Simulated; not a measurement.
Worked calculations on one periodic cell of amorphous boron nitride (B120N120): B120N120, 240 atoms, volume 1925.4 Å³, made by a melt-quench on the CHGNet potential and relaxed with DFT. N atoms were pushed apart under 1.9 Å during the dynamics, to hinder bonds among them. It is a model cell: composition and starting density were chosen by hand, and all elements were melted together. Cycles of charging were run to anneal it. All values below come from PBE-D3(BJ), scalar-relativistic without spin-orbit coupling (plane waves to 420 eV, PAW). Sampling: a 2×2×2 Γ-centred mesh; Fermi-Dirac width 0.02 eV; no spin polarisation. Its volume was relaxed, its shape was free, and it stands at a mean pressure of 0.0 GPa with stress components up to 0.0 GPa; the relaxation ran on the zone centre alone. Its density went from a set 2.87 to 2.57 g/cm³. The cell is small and was quenched far faster than a real film, so it is one sample of the glass.

Total energies at the same level (extrapolated to zero smearing): the glass cell -64995.182 eV at 0.0 GPa; zinc-blende BN, relaxed, -542.6941 eV for 2 atoms.

How much energy would crystallisation to that phase release at 0 K?

Per atom: -64995.182/240 − (-542.6941/2) = -270.8133 − (-271.3471) = +0.5338 eV. A formula unit has 2 atoms, so this is 2 × 0.5338 = 1.068 eV, or 103 kJ/mol (1 eV = 96.485 kJ/mol). Read it as an upper bound for a slowly cooled glass; no measured value is set beside it.

Count formal charges (B +3, N -3). What does the count lead one to expect at the Fermi level, and what does the calculation give?

120 × (+3) + 120 × (-3) = 0. The charges balance, so the anion-derived valence states can be full and a gap can open. On this mesh the highest filled and lowest empty level lie 1.30 eV apart; localised defect or tail levels set that (at the zone centre the more localised edge state sits most on one N atom with neighbours B 1.35 Å, B 1.38 Å), and the nearest spread-out levels lie 2.6 eV apart.

Four energies for a hole at PBE on the zone centre alone (charged cells in a uniform background, spin-polarised): neutral at the neutral geometry -64995.170 eV; charged at the neutral geometry -65002.659 eV; charged and relaxed -65002.777 eV; neutral at the charged geometry -64995.009 eV.

Find the two relaxation energies and their sum, the reorganisation energy.

On charging: -65002.659 − (-65002.777) = 0.118 eV. On discharging: -64995.009 − (-64995.170) = 0.161 eV. The sum is 0.279 eV. The carrier's level spreads over 10 of the 240 atoms' worth, so it counts as partly localised, most on one N atom with neighbours B 1.35 Å, B 1.38 Å (neutral geometry). The values are uncorrected: the image energy of a point charge in this cell, 2.84 × 14.40 / (2 × 12.4) = 1.6 eV before screening, is screened by electrons alone at the fixed geometry and by ions too after relaxing, and the carrier can be spread before it relaxes, so each term can be off by up to that value times 1/ε∞, some tenths of an eV. PBE's self-interaction favours spread-out carriers, so a hybrid can localise more.
